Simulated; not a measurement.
Nb: point defects

The reference is an 8-atom supercell of Nb in the bcc (W type) structure (space group Im-3m, No. 229; a = 3.3096 Å) at its relaxed geometry.

One neutral defect a cell, atoms relaxed at fixed cell.

Computed with PBE/PAW, no spin-orbit coupling, earlier PAW set.

| change | pressure | largest displacement of a host atom from its site in the perfect cell |
|---|---|---|
| perfect supercell | 0.4 GPa | – |
| Cu on a Nb site | ___ | ___ |
| Li interstitial (started 1.74 Å from the nearest host atom) | 16.5 GPa | 0.23 Å |
| Nb interstitial (started 1.74 Å from the nearest host atom), symmetric start | 43.5 GPa | 0.50 Å |
| Nb interstitial (started 1.65 Å from the nearest host atom) | 43.5 GPa | 0.50 Å |
| Li interstitial (started 1.65 Å from the nearest host atom) | 16.5 GPa | 0.23 Å |

What belongs in the blanks?


- Cu on a Nb site, pressure: -6.1 GPa
- Cu on a Nb site, largest displacement of a host atom from its site in the perfect cell: 0.00 Å

In so small a cell the defect repeats every few ångströms: this is an ordered compound, not a dilute defect. Defects with a symmetric start kept the site's symmetry and may sit on a saddle; the others started slightly shaken. All final runs are without spin polarisation. An odd electron count without spin: LiNb8.
